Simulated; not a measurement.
The parent structure is PbZrO3 (space group R3c, No. 161; a hypothetical phase, not in the database extracts checked).

```
CELL_PARAMETERS angstrom
      2.92144     1.68669     4.80943
     -2.92144     1.68669     4.80943
      0.00000    -3.37338     4.80943
ATOMIC_POSITIONS crystal
  Pb 0.71491 0.71491 0.71491
  Pb 0.21491 0.21491 0.21491
  Zr 0.98503 0.98503 0.98503
  Zr 0.48503 0.48503 0.48503
  O  0.79266 0.26501 0.69211
  O  0.26501 0.69211 0.79266
  O  0.69211 0.79266 0.26501
  O  0.29266 0.19211 0.76501
  O  0.19211 0.76501 0.29266
  O  0.76501 0.29266 0.19211
```

Cartesian axes are those of the cell as printed.

Calculations: PBEsol, PAW, 420 eV (scalar-relativistic without spin-orbit coupling).

The change: tensor shear ε_xy = −3.19 % (engineering shear γ = -0.0638); the atoms relax in the strained cell.

**Question.** Predict the stress tensor and what it implies for the stiffness.

**Answer.** Stress of the strained cell less that of the base (GPa, compression positive):
```
  -0.11    3.68    0.74
   3.68   -0.24   -0.08
   0.74   -0.08   -0.28
```

Then −Δσ/γ with γ = 2ε = -0.0638 gives secant stiffness values (nonlinear terms included at this strain): C66 ≈ 58 GPa.

As a check, the harmonic strain energy −½ V₀ Δσ:ε is 10 meV/atom; the computed energy rise is 10 meV/atom.

Whether these cells are dynamically stable was not tested.
